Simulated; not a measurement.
```yaml
crystal:
  lattice:
    - [1.98236, -1.92040, -5.05327]
    - [-7.92994, -0.00001, -0.00019]
    - [0.00001, 7.76015, -0.03053]
  atoms:
    - { symbol: Sn, position: [0.99576, 0.49895, 0.99496] }
    - { symbol: Sn, position: [0.99576, 0.99895, 0.99496] }
    - { symbol: Ti, position: [0.01847, 0.50462, 0.51165] }
    - { symbol: Ti, position: [0.01847, 0.00462, 0.51165] }
    - { symbol: Sn, position: [0.50424, 0.37605, 0.13004] }
    - { symbol: Sn, position: [0.50424, 0.87605, 0.13004] }
    - { symbol: Ti, position: [0.48153, 0.37038, 0.61335] }
    - { symbol: Ti, position: [0.48153, 0.87038, 0.61335] }
    - { symbol: O, position: [0.09038, 0.27260, 0.02220] }
    - { symbol: O, position: [0.09038, 0.77260, 0.02220] }
    - { symbol: O, position: [0.09996, 0.27500, 0.52593] }
    - { symbol: O, position: [0.09996, 0.77500, 0.52593] }
    - { symbol: O, position: [0.58690, 0.39672, 0.88549] }
    - { symbol: O, position: [0.58690, 0.89672, 0.88549] }
    - { symbol: O, position: [0.59209, 0.39801, 0.41040] }
    - { symbol: O, position: [0.59209, 0.89801, 0.41040] }
    - { symbol: O, position: [0.40004, 0.10000, 0.59907] }
    - { symbol: O, position: [0.40004, 0.60000, 0.59907] }
    - { symbol: O, position: [0.40962, 0.10240, 0.10280] }
    - { symbol: O, position: [0.40962, 0.60240, 0.10280] }
    - { symbol: O, position: [0.91310, 0.47828, 0.23951] }
    - { symbol: O, position: [0.91310, 0.97828, 0.23951] }
    - { symbol: O, position: [0.90791, 0.47699, 0.71460] }
    - { symbol: O, position: [0.90791, 0.97699, 0.71460] }
```

Levels used, each named beside its values: PBE (plane waves to 420 eV, PAW); PBE with spin-orbit coupling (plane waves to 420 eV, PAW); HSE06 (plane waves to 420 eV, PAW). Geometries and values that name no level are of the first. Values not marked SOC have no spin–orbit coupling; the runs are not spin-polarised. Its k-point mesh 5×3×3, Fermi–Dirac width 0.01 eV. HSE06 ran on meshes of its own (3×2×2); its edges and gaps are taken over the mesh and over extra points off it, mostly where PBE has its edges.

Task: Give the composition and order of this alloy cell, and its volume, bond lengths and gap.

Result: A 24-atom cell of (Ti,Sn)O2 started in the anatase structure, site fractions Ti 0.500, Sn 0.500, short-range order +0.50 in the first shell of the mixed sites (0 is random, a negative value favours unlike neighbours), space group C2/m at the end, an ordered arrangement that its symmetry holds.
```
Property                                                                                                                                                                                                                      Result
--------------------------------------------------  --------------------------------------------------------------------------------------------------------------------------------------------------------------------------------
volume per atom                                                                                                                                                                                                             12.98 Å³
O–Sn bonds                                                                                                                                                                              2.067 Å on average, from 2.040 to 2.097 (24)
O–Ti bonds                                                                                                                                                                              1.999 Å on average, from 1.871 to 2.158 (24)
check of the structure type                         not passed: over a tenth of the atoms count other neighbours than the ideal type within 1.2 times their shortest bond (scaled by covalent radii), so no mixing enthalpy is given
PBE gap over the mesh and listed points off it                                                                                                                                                                               2.84 eV
HSE06 gap (3×2×2 mesh)                                                                                                                                                                                                       4.45 eV
PBE+SOC gap over the mesh and listed points off it                                                                                                                                                                           2.84 eV
```
